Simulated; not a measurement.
Gd: response to strain

The reference is Gd in the hcp (Mg type) structure (space group P6_3/mmc, No. 194; ferromagnetic; relaxed with 0.1 eV smearing).

```yaml
crystal:
  lattice:
    - [3.65540, 0.00000, 0.00000]
    - [-1.82770, 3.16567, 0.00000]
    - [0.00000, 0.00000, 5.84848]
  atoms:
    - { symbol: Gd, position: [0.33333, 0.66667, 0.75000] }
    - { symbol: Gd, position: [0.66667, 0.33333, 0.25000] }
```

Cartesian axes are those of the cell as printed.

Strains are applied to the cell and any free atomic positions relax; under stress the whole cell relaxes.

Levels (PAW): PBE (420 eV, no SOC); PBEsol (420 eV, without spin-orbit coupling).

The base cell above is that of PBE; each level relaxes its own structures.

Notes on the quantities. energy relative to the base: free energy F.

```csv
case,"energy relative to the base, PBE","energy relative to the base, PBEsol"
isotropic strain +0.34 %,+0.3 meV/atom,+0.3 meV/atom
uniaxial strain ε_xx = −4.58 %,+15 meV/atom,+14 meV/atom
uniaxial strain ε_xx = +0.91 %,+0.5 meV/atom,+0.5 meV/atom
uniaxial strain ε_zz = +3.15 %,+6.7 meV/atom,[?]
"uniaxial stress, 0.5 GPa tension along x",+0.5 meV/atom,[?]
tensor shear ε_yz = +2.39 %,+5.1 meV/atom,[?]
```

Complete the table.


- uniaxial strain ε_zz = +3.15 %, energy relative to the base, PBEsol: +6.7 meV/atom
- uniaxial stress, 0.5 GPa tension along x, energy relative to the base, PBEsol: +0.4 meV/atom
- tensor shear ε_yz = +2.39 %, energy relative to the base, PBEsol: +4.8 meV/atom

The two levels differ by at most about 0.7 meV/atom. Near ties aside, they put the cases in the same order.

All runs are ferromagnetic, the order that gadolinium has at low temperature. The state of the 4f shell was not checked for lower solutions. Stability under load was not tested beyond the relaxation.
